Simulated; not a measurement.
NbO₂ in the rutile structure (space group P4_2/mnm, No. 136; the undistorted high-temperature form; starting cell from a computed database, then relaxed with PBEsol within this symmetry)

```cif
data_Nb2O4
_chemical_formula_sum 'Nb2 O4'
_space_group_name_H-M_alt 'P42/mnm'
_space_group_IT_number 136
_space_group_name_Hall '-P 4n 2n'
_cell_length_a 4.92536
_cell_length_b 4.92536
_cell_length_c 2.88206
_cell_angle_alpha 90.000
_cell_angle_beta 90.000
_cell_angle_gamma 90.000
loop_
_atom_site_label
_atom_site_type_symbol
_atom_site_symmetry_multiplicity
_atom_site_Wyckoff_symbol
_atom_site_fract_x
_atom_site_fract_y
_atom_site_fract_z
_atom_site_occupancy
Nb1 Nb 2 a 0.00000 0.00000 0.00000 1
O1 O 4 f 0.28857 0.28857 0.00000 1
```

Calculations: Kohn–Sham DFT with the PBEsol functional, run with PAW and 420 eV plane waves, no spin-orbit coupling. Settings: 10×10×16 k-points, 0.05 eV Fermi–Dirac smearing.

The volume per atom is 11.65 Å³. The density comes out as 5.93 g/cm³, the band gap comes out as zero and the total energy is -1873.265 eV/atom (σ→0; compares only within this code and set-up).

The zero gap belongs to this undistorted cell: at room temperature the Nb atoms pair up along c and NbO₂ is a semiconductor. Dynamical stability was not tested. No Hubbard U is applied, and correlation can decide whether such a compound is a metal. All final runs are without spin polarisation.
